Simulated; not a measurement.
# A computed series for PbS: response to strain

Start from PbS in the rock salt structure (space group Fm-3m, No. 225).

```
PbS
1.0
    0.00000     2.95134     2.95134
    2.95134     0.00000     2.95134
    2.95134     2.95134     0.00000
Pb S
1 1
Cartesian
  0.00000   0.00000   0.00000
  2.95134   2.95134   2.95134
```

Cartesian axes are those of the cell as printed.

Strains are applied to the cell and any free atomic positions relax.

All numbers come from plane-wave PAW DFT at the PBEsol level (unnamed code 420 eV), scalar-relativistic without spin-orbit coupling.

Notes on the quantities. energy relative to the base: free energy F; pressure: mean of the normal stresses, compression positive.

```json
[
 {"case": "base", "band gap": "0.19 eV", "energy relative to the base": "0 meV/atom", "pressure": "0.0 GPa", "volume per atom": "25.71 Å³"},
 {"case": "tensor shear ε_xy = +2.00 %", "band gap": "zero", "energy relative to the base": "+2.5 meV/atom", "pressure": "0.0 GPa", "volume per atom": "25.70 Å³"},
 {"case": "tensor shear ε_xy = +1.71 %", "band gap": "zero", "energy relative to the base": "+1.8 meV/atom", "pressure": "0.0 GPa", "volume per atom": "25.70 Å³"},
 {"case": "tensor shear ε_xy = +1.14 %", "band gap": "0.08 eV", "energy relative to the base": "+0.8 meV/atom", "pressure": "-0.01 GPa", "volume per atom": "25.70 Å³"},
 {"case": "tensor shear ε_xy = +0.86 %", "band gap": "0.11 eV", "energy relative to the base": "+0.5 meV/atom", "pressure": "0.00 GPa", "volume per atom": "25.71 Å³"},
 {"case": "tensor shear ε_xy = +1.43 %", "band gap": "0.05 eV", "energy relative to the base": "+1.3 meV/atom", "pressure": "-0.01 GPa", "volume per atom": "25.70 Å³"},
 {"case": "tensor shear ε_xy = +0.29 %", "band gap": "0.17 eV", "energy relative to the base": "+0.1 meV/atom", "pressure": "0.00 GPa", "volume per atom": "25.71 Å³"},
 {"case": "tensor shear ε_xy = +0.57 %", "band gap": "0.14 eV", "energy relative to the base": "+0.2 meV/atom", "pressure": "0.00 GPa", "volume per atom": "25.71 Å³"}
]
```

A case with no gap was solved on a k-mesh chosen for an insulator, which is coarse for it. Spin-orbit coupling, missing from the scalar runs, can matter with Pb. No phonon test of stability was made. All final runs are without spin polarisation. Gaps under 0.05 eV, about the width of the smearing, are given as zero. A zero or small gap of PbS can be the functional's error rather than a property of the material.
